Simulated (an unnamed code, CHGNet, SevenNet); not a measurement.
# LaBr₃ (P6₃/m, No. 176): properties by level of theory

| level (code) | lattice constant a (Å) | c axis length (Å) |
|---|---|---|
| CHGNet 0.3.0 (CHGNet) | 8.097 | 4.564 |
| SevenNet-l3i5 (SevenNet) | 8.157 | 4.499 |
| PBE-D4 (unnamed code) | 7.948 | 4.497 |
| r²SCAN+rVV10 (unnamed code) | 7.967 | 4.506 |
| HSE06 (unnamed code) | 8.071 | 4.505 |

The unnamed code's density-functional and Hartree–Fock values are scalar-relativistic unless marked +SOC, with PAW data made under PBE.

The computed numbers hold no vibrational or temperature effects.

The unnamed code is an electronic-structure program.
